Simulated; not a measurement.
The reference is AlN in the wurtzite structure (space group P6_3mc, No. 186; a = 3.114 Å, c = 4.984 Å).

The other end (x = 1) is GaN in the wurtzite structure (space group P6_3mc, No. 186): 11.37 Å³/atom, gap 1.88 eV.

All numbers come from PBEsol, spin-orbit coupling left out.

Ga replaces a fraction x of Al; each row is one arrangement (x, atoms in the cell, starting space group or random), fully relaxed.

One change was made to it. Results:

```csv
quantity,base,after
"valence-band top at Γ (three highest levels, from the VBM)","0.00, -0.22, -0.22 eV","0.00, 0.00, -0.05 eV"
mean first-shell distances,–,"Al–N 1.901 Å (shortest bond in the end compound 1.892 Å), Ga–N 1.946 Å (shortest bond in the end compound 1.946 Å)"
band gap,4.09 eV,2.55 eV
```

**Question.** Which change produced these results?
A) x(Ga) = 0.833, 12 atoms, P3m1
B) x(Ga) = 0.667, 12 atoms, R3
C) x(Ga) = 0.25, 8 atoms, P3m1

**Answer.** B, x(Ga) = 0.667, 12 atoms, R3. For comparison, the band gap in the other runs: x(Ga) = 0.833, 12 atoms, P3m1 gives 2.12 eV; x(Ga) = 0.25, 8 atoms, P3m1 gives 3.28 eV.

These are small ordered cells, not random alloys; other orderings at the same x differ. Stability against distortions was not tested.
